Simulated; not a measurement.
Cell and atoms of amorphous Si18B8C12N26:

```
B4C6N13Si9
1.0
    9.22037    -0.04029     0.26623
   -0.04029     9.79827    -0.49893
    0.26623    -0.49893     9.22596
Si B C N
18 8 12 26
Direct
  0.44027   0.63315   0.12260
  0.86530   0.18714   0.11748
  0.96100   0.76848   0.47950
  0.26753   0.07477   0.08381
  0.60442   0.57049   0.79058
  0.88604   0.26292   0.44750
  0.88167   0.55854   0.95219
  0.21267   0.79133   0.54976
  0.19502   0.93854   0.85018
  0.21078   0.23308   0.77015
  0.79066   0.78274   0.81265
  0.56732   0.10736   0.96974
  0.72453   0.67386   0.24773
  0.27286   0.07717   0.36373
  0.12337   0.41106   0.52842
  0.66488   0.41448   0.02365
  0.61847   0.18300   0.26788
  0.04636   0.03081   0.59990
  0.47698   0.61896   0.41860
  0.97576   0.32974   0.68620
  0.00719   0.38172   0.96480
  0.60114   0.39167   0.49827
  0.84500   0.92345   0.11346
  0.60711   0.88483   0.14077
  0.08055   0.27965   0.23311
  0.71119   0.62413   0.52222
  0.53427   0.02338   0.18253
  0.73823   0.44185   0.83776
  0.24065   0.65652   0.16020
  0.54047   0.76786   0.03182
  0.34852   0.44907   0.65108
  0.41294   0.40784   0.89969
  0.28521   0.52807   0.55419
  0.37492   0.23197   0.47174
  0.35211   0.27848   0.90047
  0.74114   0.34989   0.56876
  0.29961   0.30319   0.60055
  0.80563   0.37337   0.70027
  0.67822   0.25037   0.08768
  0.80123   0.18199   0.30107
  0.20223   0.96132   0.47917
  0.80975   0.67397   0.41106
  0.61555   0.72511   0.91239
  0.50861   0.27501   0.41806
  0.89565   0.02442   0.04276
  0.15889   0.15233   0.23550
  0.33736   0.65013   0.49520
  0.11907   0.68703   0.18419
  0.70880   0.66363   0.67241
  0.14236   0.06955   0.76078
  0.98295   0.18869   0.57489
  0.75324   0.83717   0.18238
  0.58555   0.53161   0.47447
  0.03493   0.36042   0.36917
  0.38501   0.19105   0.00743
  0.37577   0.00861   0.20805
  0.05590   0.32873   0.82241
  0.42527   0.48852   0.77897
  0.91357   0.90839   0.58586
  0.48374   0.47267   0.02457
  0.76086   0.54552   0.11459
  0.52955   0.67009   0.28318
  0.00880   0.30016   0.09301
  0.21784   0.79908   0.73502
```

Methods: PBE, scalar-relativistic without spin-orbit coupling; r2SCAN, scalar-relativistic without spin-orbit coupling; HSE06, scalar-relativistic without spin-orbit coupling. Geometry: relaxed with PBE at the zone centre alone. Neutral PBE cell, which sets pressure and energy: sampling: a 2×2×2 Γ-centred mesh; Fermi-Dirac width 0.02 eV; no spin polarisation. Exact exchange is cut at the faces of this 9 Å cell, which leaves hybrid gaps a finite-size error.

The cell was made by melting and quenching with the CHGNet potential and then relaxed with DFT. N atoms were pushed apart under 1.9 Å during the dynamics, to hinder bonds among them. The hot cell started wider than the set density and was brought back towards it in steps. It is the lowest in DFT energy of 2 quenches. It is a model cell: composition and starting density were chosen by hand, and all elements were melted together. No dispersion term was used. Its density started from a set value of 2.20 and ended at 2.20 g/cm³. Cooling (nominally 630 K/ps over its main leg) ran many orders faster than in experiment, which tends to leave more defects and strain. One small periodic cell is one sample of the glass; other quenches scatter about these values. The volume was held where the preparation left it and the shape relaxed.

Problem. Give the pressure and the spacing of the highest filled and lowest empty levels.

Solution. 
The pressure on a 2×2×2 Γ-centred mesh comes out as -1.49 GPa, the largest force and stress component on that mesh (the relaxation ran on the zone centre alone) is 0.27 eV/Å and 1.6 GPa and the gap on a 2×2×2 Γ-centred mesh (PBE) is 0.49 eV. The gap at the zone centre (PBE) is 0.65 eV, the gap at the zone centre (r2SCAN) comes out as 0.72 eV and the gap at the zone centre (HSE06) is 1.22 eV.

Problem. At PBE and the zone centre, how localised are the states just below and above the Fermi level (participation number: the atoms over which a state spreads)?

Solution. The highest filled state is spread over 13.0 atoms' worth, largest on Si11, with weights by element (charge in smoothed Voronoi cells) Si 0.46, N 0.28, C 0.18. The lowest empty state is spread over 8.2 atoms' worth, largest on C30, with weights by element (charge in smoothed Voronoi cells) N 0.35, C 0.33, Si 0.21.

Cut-offs for bonds: Si-Si 2.60 Å, Si-B 2.28 Å, Si-C 2.19 Å, Si-N 2.14 Å, B-B 1.97 Å, B-C 1.87 Å, B-N 1.82 Å, C-C 1.78 Å, C-N 1.66 Å, N-N 1.70 Å. Two cations that share two anions don't count as bonded, nor two that share one unless they lie closer than Si-Si 2.38 Å, Si-B 2.09 Å, Si-C 2.00 Å, B-B 1.80 Å, B-C 1.71 Å, C-C 1.63 Å.

A PBE run started with 1 μB on atoms that lack a bond or may hold spare charge lost its moments; other starts weren't tried.
